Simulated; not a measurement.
The parent structure is TlInTe2 (space group I4/mcm, No. 140; a = 8.403 Å, c = 7.133 Å).

Now apply this change: a hydrostatic pressure of 1.5 GPa.

Levels (PAW): PBEsol (420 eV, without spin-orbit coupling); HSE06 (420 eV, no spin-orbit coupling).

The geometry is relaxed with PBEsol.

- PBEsol band gap = zero

How does going to HSE06 change the band gap?

The band gap changes from zero to 0.52 eV.

Single points use the geometry relaxed with PBEsol. HSE06 gaps are upper bounds (no full band path). Spin-orbit coupling, missing from the scalar runs, can matter with Te and Tl. Load acts through the strain it causes; cell and atoms are relaxed under it. No phonon test of stability was made. All final runs are without spin polarisation. Gaps under 0.05 eV, about the width of the smearing, are given as zero. A zero or small gap of TlInTe2 can be the functional's error rather than a property of the material.
